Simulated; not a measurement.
# Alloy series in TaN

Consider TaN (space group P-62m, No. 189; a = 5.200 Å, c = 2.909 Å).

The other end (x = 1) is TaBi (space group P-62m, No. 189; a hypothetical phase, not in the database extracts checked): 26.94 Å³/atom, gap zero; this end may not be an ambient phase.

Bi replaces a fraction x of N; each row is one arrangement (x, atoms in the cell, starting space group or random), fully relaxed.

Calculations: r2SCAN, PAW, 500 eV (no spin-orbit coupling), earlier PAW set.

```csv
Bi fraction x,volume per atom (Å³/atom)
0,11.357
"0.167 (Imm2, 12 atoms)",13.435
"0.333 (Amm2, 6 atoms)",15.056
"0.5 (Pm, 12 atoms)",?
1,26.937
```

### Question
Fit V(x) = (1 − x) V(0) + x V(1) − b x(1 − x) with the ends held (b = 0 is Vegard's rule) to the rows shown and predict the withheld row.

### Answer
Least squares on the printed values gives b = 5.88 Å³/atom, against 19.147 Å³/atom from the straight line alone (largest residual 0.294 Å³/atom); this predicts 17.678 Å³/atom, and the run gives 18.412 Å³/atom, 0.734 higher.

Each cell is one ordered arrangement of few atoms, which overstates ordering effects compared with a random alloy. No phonon test of stability was made. All final runs are without spin polarisation. Under x(Bi) = 0.5, 12 atoms, Pm the cell changed shape so far that it is another structure.
